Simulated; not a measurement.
## MgPb2TeO6: element substitutions

Consider MgPb2TeO6 (space group Fm-3m, No. 225).

```yaml
crystal:
  lattice:
    - [0.00000, 3.98653, 3.98653]
    - [3.98653, 0.00000, 3.98653]
    - [3.98653, 3.98653, 0.00000]
  atoms:
    - { symbol: Mg, position: [0.00000, 0.00000, 0.00000] }
    - { symbol: Te, position: [0.50000, 0.50000, 0.50000] }
    - { symbol: Pb, position: [0.75000, 0.75000, 0.75000] }
    - { symbol: Pb, position: [0.25000, 0.25000, 0.25000] }
    - { symbol: O, position: [0.25833, 0.74167, 0.25833] }
    - { symbol: O, position: [0.74167, 0.25833, 0.74167] }
    - { symbol: O, position: [0.25833, 0.74167, 0.74167] }
    - { symbol: O, position: [0.74167, 0.25833, 0.25833] }
    - { symbol: O, position: [0.25833, 0.25833, 0.74167] }
    - { symbol: O, position: [0.74167, 0.74167, 0.25833] }
```

Each row replaces one element on all its sites; cell and atoms are relaxed within the cubic space group Fm-3m, so octahedra can't tilt.

The values are results of an electronic-structure code, PBEsol, PAW, cutoff 420 eV, no SOC, not measurements.

```
change   volume per atom  band gap
-------  ---------------  --------
base            12.67 Å³   2.55 eV
Mg → Sr              ___       ___
Pb → Ir         11.54 Å³      zero
Pb → C          11.19 Å³      zero
```

### Question
Complete the table.

### Answer

- Mg → Sr, volume per atom: 15.19 Å³
- Mg → Sr, band gap: 2.19 eV

The base and Mg → Sr are closed-shell insulators and were run without spin polarisation. For Pb → Ir and Pb → C, the magnetic state is the one reached from the starting moments; another order could lie lower, and small cells can't hold many antiferromagnetic ones. With Pb and Te present, leaving out spin-orbit coupling can change the band edges. Whether these cells are dynamically stable was not tested. As relaxed here, SrPb2TeO6, MgIr2TeO6 and MgC2TeO6 are hypothetical phases, made by swapping elements in the base cell. Pb → Ir ended ferromagnetic, with about 2.2 μB on each Ir. Pb → C ended in a magnetic state with about 0.4 μB on each C, cancelled by opposite moments elsewhere in the cell, so that the total is close to zero. No Hubbard U is applied, and correlation can decide whether such a compound is a metal.
